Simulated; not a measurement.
Fe₂P (P-62m, No. 189), treated with PBEsol (plane waves, PAW).

Settings: plane-wave cutoff 520 eV, 12×12×16 k mesh (along the axes of the cell as run), Fermi–Dirac smearing 0.05 eV, spin-polarised with parallel moments, scalar-relativistic PAW data made under PBE.

Computed at the level's own relaxed cell.

**Question.** Predict the volume per atom, lattice parameter a and c axis length.

**Answer.** 
* **volume per atom**: 10.68 Å³/atom
* **lattice parameter a**: 5.708 Å
* **c axis length**: 3.406 Å

The run finds no gap.

Note: the magnetic order was assumed, not searched for or taken from measurement; the volume lies 7 % below that of the published cell.

Computed values are for the static lattice.

Computing time: around 4 core-hours (rough).
